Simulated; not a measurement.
Response to strain in ZnCu2SnS4

The parent structure is ZnCu2SnS4 (space group I-4, No. 82; a = 5.374 Å, c = 10.755 Å).

Strains are applied to the cell and any free atomic positions relax.

Computed with plane-wave PAW DFT at the PBEsol level (unnamed code 420 eV), no SOC.

Notes on the quantities. energy relative to the base: free energy F; band gap: uncertain: the Fermi level lies in a band; the base alone.

```
change                    energy relative to the base  volume per atom  band gap
------------------------  ---------------------------  ---------------  --------
base                                       0 meV/atom         19.41 Å³   0.11 eV
isotropic strain −3.00 %                          [?]         17.72 Å³   0.37 eV
isotropic strain −2.25 %                 +24 meV/atom         18.13 Å³   0.30 eV
isotropic strain −1.50 %                          [?]         18.55 Å³   0.24 eV
isotropic strain −0.75 %                +2.5 meV/atom         18.98 Å³   0.17 eV
```

Task: Some entries are withheld; estimate them.

Result: 
- isotropic strain −3.00 %, energy relative to the base: +44 meV/atom
- isotropic strain −1.50 %, energy relative to the base: +10 meV/atom

Stability against distortions was not tested. The final runs are not spin-polarised. The zero or small gap of ZnCu2SnS4 can change with the level of theory.
